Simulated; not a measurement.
SiC (F-43m), PBEsol with spin-orbit coupling, rigid bands: Condition of this run: hydrostatic pressure 10 GPa (the target of the relaxation). band gap 1.20 eV, N_c = 1.42e19 cm⁻³ and N_v = 1.52e20 cm⁻³ at 300 K, conductivity masses of 0.291 mₑ (electrons) and 0.703 mₑ (holes). Take k_BT = 0.02585 eV.

Problem. What thermal injection velocity √(2k_BT/πm) limits a ballistic channel?

Solution. 9.97e6 cm/s for electrons and 6.42e6 cm/s for holes, a ratio of √(m_h/m_e) = 1.55, for dilute carriers.

Problem. Find the intrinsic carrier density and the intrinsic Fermi level.

Solution. n_i = √(N_c N_v) exp(−E_g/2k_BT) = 4.65e19 × exp(−23.21) = 3.9e9 cm⁻³. The level lies (k_BT/2) ln(N_v/N_c) = 31 meV from mid-gap (positive towards the conduction band). Each 0.1 eV added to the gap lowers n_i by a factor of 6.9.

Problem. A film of it is 5 nm thick. Estimate the confinement energies in an infinite well.

Solution. ħ²π²/(2m t²) = 0.376 eV·nm²/(m/mₑ × t²) gives 51.7 meV for electrons and 21.4 meV for holes, so the gap would widen to about 1.27 eV. Finite barriers and nonparabolic bands lower this, and with several valleys or bands the heaviest mass along the normal sets the lowest level, not this average.

Rigid, parabolic bands with the computed gap; masses take one relaxation time for all states.
